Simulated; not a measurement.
**Rock-salt GaP (model structure)**

The numbers are results of PBE (plane waves, PAW), not measurements.

Run with plane-wave cutoff 500 eV, 14×14×14 k mesh, Fermi–Dirac smearing 0.05 eV, scalar-relativistic PAW data made under PBE.

Cell (relaxed at this level):

```
GaP
1.0
    0.00000     2.57895     2.57895
    2.57895     0.00000     2.57895
    2.57895     2.57895     0.00000
Ga P
1 1
Direct
  0.00000   0.00000   0.00000
  0.50000   0.50000   0.50000
```

- band gap = none

Note: the relaxation could raise the start's symmetry but not lower it, so the cell can be a saddle point.

Spin–orbit coupling is not included.

A model structure was made by putting elements into a prototype or built by hand; it is no filed structure, need not be a known phase, and can be a saddle point held by its symmetry.

The program is an electronic-structure code.
